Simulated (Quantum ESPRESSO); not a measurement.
Quantum ESPRESSO run on AlSb (R3m, 2 atoms in the cell): self-consistent single point.

Level of theory: PBE, PSlibrary PAW (PBE) pseudopotentials (plane waves; Quantum ESPRESSO).

```xyz
2
Lattice="2.1643 -1.2496 3.5343 0.0000 2.4991 3.5343 -2.1643 -1.2496 3.5343" Properties=species:S:1:pos:R:3 pbc="T T T"
Al     0.0000     0.0000     0.0500
Sb     0.0000     0.0000     2.6507
```

Reference input (self-consistent single point, DFT, PBE, plane waves, PSlibrary PAW (PBE) pseudopotentials): ecutwfc = 35 Ry; ecutrho = 210 Ry; occupations = smearing; smearing = fermi-dirac; degauss = 0.000734986 Ry; potentials = {Al: Al.pbe-n-kjpaw_psl.1.0.0.UPF, Sb: Sb.pbe-n-kjpaw_psl.1.0.0.UPF}; K_POINTS = automatic 7 7 7 0 0 0; conv_thr = 1e-10 Ry. This run's input differs from it in these lines:

```diff
@@ -30,3 +30,3 @@
 K_POINTS {automatic}
-7 7 7  0 0 0
+11 11 11  0 0 0
```

Output (repeated stretches shortened):

```
     Self-consistent Calculation

     iteration #  1     ecut=    35.00 Ry     beta= 0.70

     Threshold (ethr) on eigenvalues was too large:
     Diagonalizing with lowered threshold

     total energy              =    -387.18680010 Ry
     estimated scf accuracy    <       0.03421773 Ry

     iteration #  2     ecut=    35.00 Ry     beta= 0.70

     total energy              =    -387.18888972 Ry
     estimated scf accuracy    <       0.00214962 Ry

     iteration #  3     ecut=    35.00 Ry     beta= 0.70

     total energy              =    -387.18925356 Ry
     estimated scf accuracy    <       0.00017915 Ry

   [... 3 blocks of this kind left out ...]

     iteration #  7     ecut=    35.00 Ry     beta= 0.70

     total energy              =    -387.18930033 Ry
     estimated scf accuracy    <          1.6E-10 Ry

     iteration #  8     ecut=    35.00 Ry     beta= 0.70
     End of self-consistent calculation

     Number of k-points >= 100: set verbosity='high' to print the bands.

     the Fermi energy is     5.3313 ev

!    total energy              =    -387.18930033 Ry
     estimated scf accuracy    <          9.4E-11 Ry
     smearing contrib. (-TS)   =       0.00000000 Ry
     internal energy E=F+TS    =    -387.18930033 Ry

     convergence has been achieved in   8 iterations

     Forces acting on atoms (cartesian axes, Ry/au):

     atom    1 type  1   force =     0.00000000    0.00000000   -0.01793197
     atom    2 type  2   force =    -0.00000000   -0.00000000    0.01793197

     Total force =     0.025360     Total SCF correction =     0.000000

          total   stress  (Ry/bohr**3)                   (kbar)     P=       29.69
   0.00015132   0.00000000   0.00000000           22.26        0.00        0.00
   0.00000000   0.00015132   0.00000000            0.00       22.26        0.00
   0.00000000   0.00000000   0.00030293            0.00        0.00       44.56

   JOB DONE.
```

The run converged in 8 iterations. Against the reference run the free energy goes down by 3.0 meV/atom, the pressure stays at 2.97 GPa, the largest force hardly changes (0.462 to 0.461 eV/Å) and the gap on the mesh moves little (1.091 to 1.089 eV).

The starting cell has typed, rounded lattice constants, without a prior relaxation at this level. Its lattice was rescaled by up to half a per cent. One atom was moved a little off its site on purpose. Spin-orbit coupling is off.
